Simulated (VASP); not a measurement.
## BaTiO3: energy against strain

BaTiO3 (tetragonal perovskite, P4mm, 12.827 Å³/atom and stress up to 0.23 GPa in the relaxed cell, c along z) under an equal strain ε along x and y, with z held. PBEsol in VASP (plane waves, PAW), 600 eV, 8×8×8 Γ-centred mesh, Gaussian smearing 0.05 eV; ions are relaxed, or left where forces stay under 0.02 eV/Å, within the symmetry of each cell.

Here s stands for strain and y for E less E0.

| strain (%) | E less E0 (meV/atom) |
|---|---|
| -1.50 | 8.21 |
| -1.00 | 3.66 |
| -0.50 | 0.96 |
| 0.00 | 0.00 |
| 1.00 | 2.95 |
| 1.50 | 6.70 |
| 3.00 | ? |

Fit y of the 6 rows that show it with a parabola. Least squares gives y = -0.039 - 0.4531·s + 3.3319·s². Residuals (row less fit): 0.073, -0.086, -0.061, 0.039, 0.110, -0.078; standard error 0.110 (degrees of freedom: 3). Twice the quadratic coefficient over the volume, 2 × 3.3319 meV × 10⁴ × 0.1602 / 12.827 Å³, is the elastic constants 2(C11 + C12) = 832 ± 13 GPa (± standard error of the fit, which holds the terms cut off).

Question: What does the fit predict for y at s = 3.00, and how far is the calculated value from it?

Answer: y = -0.039 - 0.4531 × 3.0 + 3.3319 × 3.0² = 28.589 meV/atom. The calculation gives 26.10 meV/atom, 2.489 meV/atom below the prediction (9.5 % of the range of y in the table). The row lies outside the fitted rows, so this is an extrapolation. From the scatter of the fitted rows alone, a prediction at this place has a standard error of 0.432 meV/atom, so the miss is 5.8 times that.

A polynomial of degree 3 through the 11 other runs of the series gives 25.99 there, so most of the miss is curvature that the fit leaves out. Rows are the converged runs of the series near zero and its far end, less any whose ions stayed unrelaxed beside relaxed ones; series whose fitted rows scatter by over a few per cent of the range, as at a crossing or softening among them, aren't shown in this form. Most that stay on the fit to the last digits aren't either.
